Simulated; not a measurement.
Results of G0W0@PBEsol (plane waves, hard PAW, contour deformation) for Si3N4 (I-43d, No. 220, 14 atoms in the cell; start COD 1534043; the willemite-II type, a predicted structure; the well-known measured phases are α, β and the spinel γ).

The cell is the one relaxed with PBEsol. Conventional cell: a = 6.4534 Å, b = 6.4534 Å, c = 6.4534 Å, α = 90.00°, β = 90.00°, γ = 90.00°.

The quasiparticle gap at Γ at a fixed k mesh 2×2×2:

```csv
response cutoff,value (eV)
"175 eV, 1298 empty bands",6.317
"210 eV, 1706 empty bands",6.372
"280 eV, 2626 empty bands",6.435
"350 eV, 3671 empty bands",6.468
```

Question: Taking the value to converge with the response cutoff E as E^(−3/2), extrapolate from the last two rows.

Answer: With y = y∞ + c/w and weights w = 4685 and 6548 for the last two rows, y∞ = (w2 y2 − w1 y1)/(w2 − w1) = (6548 × 6.468 − 4685 × 6.435)/1863 = 6.551 eV, which lies 0.083 beyond the last row. Successive pairs of rows give 6.547, 6.552, 6.551. The limit also hangs on the law assumed, so its last digits aren't firm.

The other settings are not extrapolated, so this is the limit in one setting alone.

At the last cutoff the smallest gap on this mesh is 6.40 eV, with an edge away from Γ.
